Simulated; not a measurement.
Substrate model: beta-cristobalite SiO2(111) with single silanols, 2x2 cell, lowest Si atoms H-capped and held; cell 10.3 x 10.3 Å at 60°; in-plane lattice constant set by hand; about 7 Å thick over its heavy atoms, 24 atoms held. These are PBE-D3(BJ) (plane waves to 420 eV, PAW) values and carry that method's errors. k mesh 1 x 1 x 1. The slab states were run without spin polarisation. Results hold for this slab, coverage and mesh. No zero-point or entropy terms are included. Relaxed states are local minima reached from one prepared geometry each.

End state of this step: H2O attacks the fragment of GeH4 (twice exchanged) and H2 forms. Atoms near the product:

```
atom    x (Å)   y (Å)   z (Å)
------  -----  ------  ------
O(36)   7.310   2.757   7.472
O(50)   7.077   5.135   9.058
O(52)   2.347   4.195   9.006
O(54)   4.893  -0.447   9.303
H(55)   5.077   0.351   9.822
Ge(a0)  5.903   6.280   9.866
H(a2)   6.688   6.834  11.043
H(a4)   5.992   2.074  10.568
O(c0)   4.518   5.348  10.437
H(c1)   5.342   2.441  10.466
H(c2)   3.914   4.997   9.747
```

Q: What energy does it take to move H2 into the gas, one a cell, with the surface relaxed behind it, and what are its closest contacts before it leaves?

A: 0.11 eV. Its closest contact to the surface is H(a4) to H(55) at 2.09 Å.

The cristobalite slab is an idealised model of a hydroxylated silica surface, not a relaxed bulk phase.
